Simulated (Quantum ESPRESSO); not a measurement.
Output of a Quantum ESPRESSO run (abridged):

```
     Message from routine setup:
     using ibrav=0 with symmetry is DISCOURAGED, use correct ibrav instead
     G-vector sticks info
     --------------------
     sticks:   dense  smooth     PW     G-vecs:    dense   smooth      PW
     Sum        1999    1591    469                59961    42887    6893

     bravais-lattice index     =            0
     lattice parameter (alat)  =       9.0011  a.u.
     unit-cell volume          =    1255.5611 (a.u.)^3
     number of atoms/cell      =            8
     number of atomic types    =            3
     number of electrons       =        74.00
     number of Kohn-Sham states=           44
     kinetic-energy cutoff     =      40.0000  Ry
     charge density cutoff     =     200.0000  Ry
     scf convergence threshold =      1.0E-10
     mixing beta               =       0.7000
     number of iterations used =            8  plain     mixing
     Exchange-correlation=  SLA  PZ   NOGX NOGC
                           (   1   1   0   0   0   0   0)

     crystal axes: (cart. coord. in units of alat)
               a(1) = (   1.000000   0.000000   0.000000 )
               a(2) = (   0.000000   0.605711   1.421195 )
               a(3) = (   0.000000  -0.605711   1.421195 )

     reciprocal axes: (cart. coord. in units 2 pi/alat)
               b(1) = (  1.000000  0.000000 -0.000000 )
               b(2) = ( -0.000000  0.825476  0.351817 )
               b(3) = (  0.000000 -0.825476  0.351817 )

     ./la_lda_v1.uspp.F.UPF
     Pseudo is Ultrasoft + core correction, Zval = 11.0
     Using radial grid of  995 points,  8 beta functions with:
     Q(r) pseudized with  8 coefficients,  rinner =    1.700   1.700   1.700
                                                       1.700   1.700   1.700
                                                       1.700

     ./mg_lda_v1.4.uspp.F.UPF
     Pseudo is Ultrasoft, Zval = 10.0
     Using radial grid of  821 points,  7 beta functions with:
     Q(r) pseudized with  8 coefficients,  rinner =    1.200   1.200   1.200
                                                       1.200   1.200

     ./b_lda_v1.4.uspp.F.UPF
     Pseudo is Ultrasoft + core correction, Zval =  3.0
     Using radial grid of  781 points,  4 beta functions with:
     Q(r) pseudized with  8 coefficients,  rinner =    1.100   1.100   1.100

     atomic species   valence    mass     pseudopotential
     La               11.00   138.90550     La( 1.00)
     Mg               10.00    24.30500     Mg( 1.00)
     B                 3.00    10.81000     B ( 1.00)

      4 Sym. Ops. (no inversion) found

   Cartesian axes

     site n.     atom                  positions (alat units)
         1        La     tau(   1) = (   0.5000000   0.0000000   0.5571938  )
         2        Mg     tau(   2) = (   0.5000000   0.3042123   1.2739025  )
         3        Mg     tau(   3) = (   0.5000000  -0.3042123   1.2739025  )
         4        Mg     tau(   4) = (   0.0000000   0.2888272   1.6454313  )
         5        Mg     tau(   5) = (   0.0000000  -0.2888272   1.6454313  )
         6        Mg     tau(   6) = (   0.0000000   0.0000000   1.0195654  )
         7        Mg     tau(   7) = (   0.0000000   0.0000000   2.2366485  )
         8        B      tau(   8) = (   0.5000000   0.0000000   1.7174859  )

     number of k points=    21  Gaussian smearing, width (Ry)=  0.0073
                       cart. coord. in units 2pi/alat
        k(    1) = (   0.0000000   0.0000000   0.0000000), wk =   0.0312500
        k(    2) = (   0.0000000  -0.2063690   0.0879541), wk =   0.1250000
        k(    3) = (   0.0000000   0.4127381  -0.1759083), wk =   0.0625000
   [... 18 lines left out ...]

     Dense  grid:    59961 G-vectors     FFT dimensions: (  45,  64,  64)

     Smooth grid:    42887 G-vectors     FFT dimensions: (  40,  60,  60)

     Initial potential from superposition of free atoms

     starting charge      72.1699, renormalised to      74.0000

     negative rho (up, down):  8.677E-02 0.000E+00

     Self-consistent Calculation

     iteration #  1     ecut=    40.00 Ry     beta= 0.70
     Davidson diagonalization with overlap
     ethr =  1.00E-02,  avg # of iterations =  3.7

     negative rho (up, down):  5.700E-02 0.000E+00

     total energy              =    -857.71144399 Ry
     estimated scf accuracy    <       1.96525823 Ry

     iteration #  2     ecut=    40.00 Ry     beta= 0.70
     Davidson diagonalization with overlap
     ethr =  2.66E-03,  avg # of iterations =  6.8

     negative rho (up, down):  6.210E-02 0.000E+00

     total energy              =    -857.72814992 Ry
     estimated scf accuracy    <       7.51370879 Ry

     iteration #  3     ecut=    40.00 Ry     beta= 0.70
     Davidson diagonalization with overlap
     ethr =  2.66E-03,  avg # of iterations =  4.6

     negative rho (up, down):  6.421E-02 0.000E+00

     total energy              =    -858.74993752 Ry
     estimated scf accuracy    <       0.26863368 Ry

   [... 9 blocks of this kind left out ...]

     iteration # 13     ecut=    40.00 Ry     beta= 0.70
     Davidson diagonalization with overlap
     ethr =  1.52E-11,  avg # of iterations =  3.1

     negative rho (up, down):  6.405E-02 0.000E+00

     total energy              =    -858.82102003 Ry
     estimated scf accuracy    <          1.5E-09 Ry

     iteration # 14     ecut=    40.00 Ry     beta= 0.70
     Davidson diagonalization with overlap
     ethr =  2.01E-12,  avg # of iterations =  2.3

     negative rho (up, down):  6.405E-02 0.000E+00

     End of self-consistent calculation

          k = 0.0000 0.0000 0.0000 (  5349 PWs)   bands (ev):

   -69.3334 -68.9294 -68.9242 -68.8599 -68.8477 -68.8436 -36.7697 -36.7694
   -36.7471 -36.3995 -36.3783 -36.3726 -36.3569 -36.3506 -36.3417 -36.3166
   -36.3131 -36.3035 -36.3022 -36.2929 -36.2898 -36.2619 -36.2613 -36.2518
   -26.7126 -10.3832 -10.3745 -10.2852  -1.1139   1.7130   2.8748   3.7284
     4.1472   4.8316   4.8451   5.4960   6.2179   6.5134   7.3379   7.5095
     7.6741   7.6998   7.8598   8.0324

          k = 0.0000-0.2064 0.0880 (  5348 PWs)   bands (ev):

   -69.3334 -68.9289 -68.9247 -68.8599 -68.8471 -68.8442 -36.7698 -36.7694
   -36.7469 -36.3931 -36.3776 -36.3733 -36.3562 -36.3513 -36.3482 -36.3160
   -36.3093 -36.3034 -36.3002 -36.2923 -36.2898 -36.2674 -36.2604 -36.2546
   -26.7125 -10.3829 -10.3740 -10.2944  -0.8891   1.5309   2.6846   3.2972
     4.1371   4.8113   5.0513   5.9545   6.3658   6.5026   7.2526   7.2654
     7.6067   7.8478   7.8868   8.0994

   [... 19 blocks of this kind left out ...]

     the Fermi energy is     6.1821 ev

!    total energy              =    -858.82102003 Ry
     estimated scf accuracy    <          6.8E-11 Ry
     smearing contrib. (-TS)   =      -0.00122842 Ry
     internal energy E=F+TS    =    -858.81979161 Ry

     The total energy is F=E-TS. E is the sum of the following terms:
     one-electron contribution =    -657.10870658 Ry
     hartree contribution      =     320.48146339 Ry
     xc contribution           =    -149.95894158 Ry
     ewald contribution        =    -372.23360685 Ry

     convergence has been achieved in  14 iterations

     negative rho (up, down):  6.405E-02 0.000E+00

     Forces acting on atoms (cartesian axes, Ry/au):

     atom    1 type  1   force =     0.00000000    0.00000000   -0.00662206
     atom    2 type  2   force =     0.00000000   -0.00395498    0.00148493
     atom    3 type  2   force =     0.00000000    0.00395498    0.00148493
     atom    4 type  2   force =     0.00000000   -0.00159885    0.00269857
     atom    5 type  2   force =     0.00000000    0.00159885    0.00269857
     atom    6 type  2   force =     0.00000000    0.00000000    0.00483653
     atom    7 type  2   force =     0.00000000    0.00000000   -0.00288382
     atom    8 type  3   force =     0.00000000   -0.00000000   -0.00369766

     Total force =     0.012025     Total SCF correction =     0.000030

     negative rho (up, down):  6.405E-02 0.000E+00
          total   stress  (Ry/bohr**3)                   (kbar)     P=      -31.07
  -0.00023116   0.00000000   0.00000000          -34.01        0.00        0.00
   0.00000000  -0.00022496   0.00000000            0.00      -33.09        0.00
   0.00000000   0.00000000  -0.00017750            0.00        0.00      -26.11

   JOB DONE.
```

Question: Reconstruct the input of this run.

Answer: Other spellings and defaults could give the same log, and not every line can be read from it. The input that was run (DFT, LDA (PZ), plane waves, GBRV 1.5 ultrasoft (LDA) pseudopotentials):

```fortran
&control
  calculation = 'scf'
  prefix = 'LaMg6B'
  outdir = './work'
  pseudo_dir = './'
  tprnfor = .true.
  tstress = .true.
/
&system
  ibrav = 0
  nat = 8
  ntyp = 3
  ecutwfc = 40
  ecutrho = 200
  occupations = 'smearing'
  smearing = 'gauss'
  degauss = 0.0073499
/
&electrons
  conv_thr = 1e-10
  mixing_beta = 0.7
/
ATOMIC_SPECIES
La   138.9055  la_lda_v1.uspp.F.UPF
Mg    24.3050  mg_lda_v1.4.uspp.F.UPF
B     10.8100  b_lda_v1.4.uspp.F.UPF
ATOMIC_POSITIONS crystal
La    0.500000000    0.196030000    0.196030000
Mg    0.500000000    0.699300000    0.197060000
Mg    0.500000000    0.197060000    0.699300000
Mg    0.000000000    0.817310000    0.340470000
Mg    0.000000000    0.340470000    0.817310000
Mg    0.000000000    0.358700000    0.358700000
Mg    0.000000000    0.786890000    0.786890000
B     0.500000000    0.604240000    0.604240000
K_POINTS automatic
4 4 4  0 0 0
CELL_PARAMETERS angstrom
   4.763184000     0.000000000     0.000000000
   0.000000000     2.885113000     6.769414000
   0.000000000    -2.885113000     6.769414000
```

The starting cell comes from a database of computed structures (which also holds hypothetical and non-ambient phases and stackings), without a prior relaxation at this level. Its lattice was rescaled by a random factor within 2.5 % of one. With a pressure of about -3 GPa the cell is away from its equilibrium volume at this level.
